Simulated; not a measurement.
The (110) surface of cubic SrTiO3 (a phase of room or higher temperature, not the 0 K ground state) in its 1x1 cell (cut with top plane 2 O, bottom plane 2 O), relaxed from an ideal cut (the real face may reconstruct), outermost plane spacing 1.39 Å in the ideal cut (one of several cuts of this face), with 2 O a cell over the bulk's ratio, from a spin-polarised start (in the relaxation 2 O–Sr bonds broke)

The numbers are results of PBE (plane waves to 420 eV, PAW), not measurements.

Model: 22-atom slab, O14Sr4Ti4, 11.1 Å thick at the start, 7x5x1 mesh, Fermi-Dirac 0.025 eV, dipole correction, all atoms relaxed; held to the start's symmetry, so lower structures may exist; spin-polarised from one start with parallel moments (other orders not tried), ending with about 4.0 μB a cell, a value that depends on the mesh; orders that need a larger cell were not tried, no spin-orbit, no U. The slab shows no gap over 0.04 eV on its mesh.

```yaml
work_function_of_the_top_face: 6.96 eV
ionisation potential (bulk valence edge below the top vacuum level): 6.16 eV
energy_released_by_relaxation: 1.46 eV
cost: about 25 core-minutes (a rough figure)
```
